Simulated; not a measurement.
rock-salt HfC (0 0 1) on monoclinic HfO2 (1 1 -1) (film strained to the substrate, started from cuts of the bulks and a machine-learned relaxation)

A periodic stack without vacuum, rock-salt HfC (0 0 1) on monoclinic HfO2 (1 1 -1) (film strained to the substrate, started from cuts of the bulks and a machine-learned relaxation): substrate slab Hf16O38, film C16Hf16, surface cells [[0, -1], [1, 0]] and [[2, 0], [1, 2]], film strained by -0.3 and +3.5 %, outermost planes O/O and CHf/CHf as cut, which need not be the usual terminations and can put a slab off its formula.

The start was prepared with a machine-learned potential, and the result is one local minimum, with the in-plane cell held and forces under 0.04 eV/Å; the film can end far from its bulk form.

These are PBE (plane waves to 420 eV, PAW) values and carry that method's errors. Spin–orbit coupling is left out; the runs are not spin-polarised; PBE gaps are too small against experiment. Its k-point mesh 4×4×1, Fermi–Dirac width 0.05 eV.

| Item | Result |
|---|---|
| interface area | 44.6 Å² |
| period | 24.42 Å |
| gaps between the outermost planes at the two interfaces | 0.71 and -0.24 Å |
| Hf–O contacts across the interfaces within 1.22 times the sum of covalent radii | 15, mean 2.24 Å |
| Hf–Hf contacts across the interfaces within 1.22 times the sum of covalent radii | 9, mean 3.79 Å |
| C–O contacts across the interfaces within 1.22 times the sum of covalent radii | 3, mean 1.37 Å |

```xyz
86
Lattice="6.7807 -0.0005 -0.2114 -3.2409 6.5795 0.1175 0.3287 -1.0460 24.4204" Properties=species:S:1:pos:R:3 pbc="T T T"
Hf    -0.2478     2.7738     3.2922
Hf     3.0400     2.0383     3.1509
Hf    -1.9860     5.6834     3.5681
Hf     1.6141     5.5560     2.8012
O      3.4806     5.3367     1.9335
O      2.6178     1.7979     1.0129
O      1.0843     1.1523     3.1946
O      1.7074     3.5864     3.1280
O      5.0016     1.6109     2.1009
O      1.2458     6.0565     0.7985
O     -0.4583     4.6608     2.5275
O     -0.4414     2.6482     0.0686
Hf     3.0996     0.2491     6.2078
Hf     3.1288     6.1560     6.3866
Hf     1.3817     3.2182     6.7600
Hf     4.8368     3.1886     5.9568
O     -0.0099     2.9616     5.2455
O      2.8870     5.9595     4.3751
O      1.1937     5.2366     6.4537
O      5.0408     1.1670     6.1917
O     -1.6611     5.4374     5.7590
O      4.5411     3.3902     3.8711
O      2.8132     2.2549     5.4743
O      3.3851     0.1266     3.8996
Hf     3.2026     4.3587     9.4727
Hf    -0.3051     3.6798     9.7052
Hf     4.7106     0.7314     9.7786
Hf     1.4121     0.7036     9.1906
O      3.3307     0.4928     8.2458
O     -0.5396     3.4331     7.6966
O      4.5241     2.7692     9.5859
O     -1.6426     5.2684     9.5942
O      1.6849     2.9568     8.8705
O      1.1094     0.9735     7.0878
O      6.1753    -0.2302     8.5531
O      3.3880     4.1468     7.1913
Hf    -0.3007     1.8585    12.6930
Hf     3.0262     1.1753    12.6979
Hf    -1.9708     4.7994    13.2054
Hf     1.5140     4.8103    12.4674
O      3.4323     4.6532    11.5048
O      2.7999     0.9667    10.7256
O      1.0857     0.2666    12.7876
O      1.6876     2.7905    12.7191
O      5.0091     0.4477    11.9026
O      1.2234     5.0612    10.3124
O     -0.4988     3.8865    11.9604
O     -0.0546     1.6650    10.4331
O     -0.0583     1.9846    14.6569
O      2.9435     5.1526    14.1325
O     -1.4972     4.6993    15.4730
O      4.4430     2.6401    13.2574
O      2.3661     0.8343    15.4013
O      0.0747     5.7669    13.6467
C      3.4384     2.3636    18.7463
C      0.0387     2.3262    18.9183
C      3.5098     5.6201    18.7836
C      0.0973     5.6147    18.8576
C      5.0059     0.6438    16.4956
C      1.6045     0.6902    16.5473
C     -1.7935     3.9142    16.6044
C      1.6607     3.9743    16.5837
C      3.5740     2.3974    23.3558
C      0.2774     2.4257    23.5455
C      3.7653     5.5538    23.2884
C      0.0676     5.5651    23.3562
C      5.1768     0.6997    20.9371
C      1.7813     0.7106    21.1537
C     -1.5405     3.9567    21.2427
C      1.8326     3.9919    21.1513
Hf     5.1101     0.6805    18.6925
Hf     1.6870     0.6673    18.7878
Hf    -1.6387     4.0055    18.9493
Hf     1.7786     3.9934    18.8345
Hf     3.3487     2.3432    16.5238
Hf    -0.0583     2.3378    16.5098
Hf     3.2532     5.5482    16.0981
Hf     0.1087     5.6389    16.5363
Hf     4.7419     0.4196    24.5785
Hf     1.8734     0.6127    23.5470
Hf    -1.5624     3.9543    23.4890
Hf     2.0157     4.0693    23.4647
Hf     3.5121     2.2767    21.0983
Hf     0.1093     2.3086    21.1359
Hf     3.5587     5.6454    21.0779
Hf     0.1995     5.6221    21.1697
```
